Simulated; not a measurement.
We consider antifluorite Rb2S, described by PBE-D3(BJ) (PAW).

Numerical settings: plane-wave cutoff 520 eV, 8×8×8 k mesh, Fermi–Dirac smearing 0.01 eV, scalar-relativistic PAW data made under PBE.

The cell is scaled about its equilibrium volume:

```json
[
 {"V (Å³/atom)": "35.873", "P (GPa)": "1.24", "direct gap at Γ (eV)": "2.690", "smallest gap on the k mesh (eV)": "2.200"},
 {"V (Å³/atom)": "36.636", "P (GPa)": "0.78", "direct gap at Γ (eV)": "2.613", "smallest gap on the k mesh (eV)": "2.154"},
 {"V (Å³/atom)": "37.400", "P (GPa)": "0.37", "direct gap at Γ (eV)": "2.539", "smallest gap on the k mesh (eV)": "2.110"},
 {"V (Å³/atom)": "38.163", "P (GPa)": "0.00", "direct gap at Γ (eV)": "2.468", "smallest gap on the k mesh (eV)": "2.066"},
 {"V (Å³/atom)": "38.926", "P (GPa)": "-0.33", "direct gap at Γ (eV)": "2.400", "smallest gap on the k mesh (eV)": "2.023"},
 {"V (Å³/atom)": "39.689", "P (GPa)": "-0.63", "direct gap at Γ (eV)": "2.335", "smallest gap on the k mesh (eV)": "1.982"},
 {"V (Å³/atom)": "40.453", "P (GPa)": "-0.90", "direct gap at Γ (eV)": "2.273", "smallest gap on the k mesh (eV)": "1.941"}
]
```

The fundamental gap (2.07 eV at the equilibrium volume, with added k points) lies elsewhere than Γ–Γ.

Spin–orbit coupling is not included.
